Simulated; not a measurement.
# (Al,Si)(N,C): Al$_{31}$C$_{5}$N$_{31}$Si$_{5}$

A 72-atom cell of (Al,Si)(N,C) started in the wurtzite structure, site fractions Al 0.861, Si 0.139, N 0.861, C 0.139, short-range order -0.08 in the first shell of the mixed sites (0 is random, a negative value favours unlike neighbours), space group P1 at the end.

The mixing enthalpy is taken against the end members in the wurtzite type (which need not be the stable form of CSi), relaxed in the same cell and mesh.

Computed with PBE (plane waves to 420 eV, PAW). Scalar-relativistic, without spin–orbit coupling; PBE gaps are too small against experiment. Its k-point mesh 2×2×2, Fermi–Dirac width 0.01 eV.

- volume per atom: 10.65 Å³
- Al–N bonds: 1.917 Å on average, from 1.867 to 2.011 (110)
- Al–C bonds: 1.946 Å on average, from 1.922 to 1.996 (14)
- N–Si bonds: 1.828 Å on average, from 1.797 to 1.883 (14)
- C–Si bonds: 1.808 Å on average, from 1.774 to 1.856 (6)
- mixing enthalpy per site of the first mixed sublattice: 122 meV
- departure of the mean lattice parameter from Vegard's line: under 0.15 %, inside the noise of the relaxations
- PBE gap over the mesh and listed points off it: 2.86 eV

```
CELL_PARAMETERS angstrom
      9.39034    -0.00269     0.00236
     -4.69750     8.12819    -0.00434
      0.00253    -0.00392    10.04912
ATOMIC_POSITIONS crystal
  Al 0.11260 0.22374 0.99282
  Al 0.11170 0.22153 0.49815
  Al 0.10913 0.55796 0.00030
  Al 0.11237 0.55372 0.49386
  Si 0.11137 0.88904 0.00237
  Al 0.11159 0.88948 0.49658
  Al 0.44514 0.22040 0.00144
  Al 0.44563 0.22310 0.50077
  Al 0.44421 0.55827 0.99367
  Al 0.44432 0.55233 0.49721
  Al 0.44344 0.89011 0.00251
  Al 0.44452 0.88948 0.49385
  Al 0.77500 0.22358 0.00019
  Al 0.77921 0.22033 0.49973
  Al 0.77888 0.55497 0.00087
  Al 0.77684 0.55422 0.50094
  Al 0.77474 0.88635 0.99967
  Al 0.78015 0.89087 0.49713
  Al 0.22567 0.11247 0.24849
  Al 0.22276 0.11003 0.74710
  Si 0.22025 0.44687 0.24723
  Si 0.22264 0.44551 0.74828
  Al 0.22219 0.77675 0.25105
  Al 0.22342 0.77940 0.74284
  Al 0.55704 0.11163 0.25133
  Al 0.55382 0.10853 0.74928
  Al 0.55652 0.44334 0.24980
  Al 0.55309 0.44331 0.75072
  Si 0.55291 0.77963 0.24967
  Al 0.55228 0.77856 0.74899
  Al 0.88840 0.11288 0.24756
  Si 0.88951 0.11288 0.75125
  Al 0.88901 0.44315 0.25101
  Al 0.89015 0.44352 0.74890
  Al 0.88760 0.77414 0.25057
  Al 0.89181 0.77998 0.74701
  N  0.12062 0.23535 0.18717
  C  0.10339 0.22649 0.69644
  C  0.11419 0.54797 0.19230
  N  0.11478 0.55047 0.69076
  C  0.10817 0.89038 0.18184
  N  0.11054 0.88827 0.68670
  N  0.44744 0.22574 0.19007
  N  0.44677 0.22069 0.69123
  N  0.44135 0.55846 0.19375
  C  0.43436 0.55202 0.69037
  C  0.45153 0.88564 0.19527
  N  0.44589 0.89103 0.68626
  N  0.77810 0.22217 0.18867
  N  0.78123 0.21411 0.69446
  N  0.77453 0.55294 0.19022
  N  0.77898 0.55561 0.69181
  N  0.76531 0.87953 0.19197
  N  0.78307 0.90234 0.69255
  N  0.22429 0.11277 0.43967
  N  0.21754 0.09994 0.94071
  N  0.22383 0.44145 0.42588
  N  0.22118 0.44701 0.93048
  N  0.22107 0.77652 0.44613
  N  0.21525 0.78506 0.93467
  N  0.55892 0.11446 0.44362
  N  0.55519 0.11151 0.93800
  N  0.55708 0.44369 0.43829
  N  0.55504 0.44421 0.94348
  N  0.55879 0.77615 0.43008
  N  0.55649 0.77993 0.93843
  N  0.88951 0.11045 0.43567
  N  0.88567 0.10914 0.93380
  N  0.88710 0.44185 0.44511
  N  0.88737 0.44400 0.93702
  N  0.88680 0.77644 0.44264
  N  0.89876 0.78417 0.93935
```
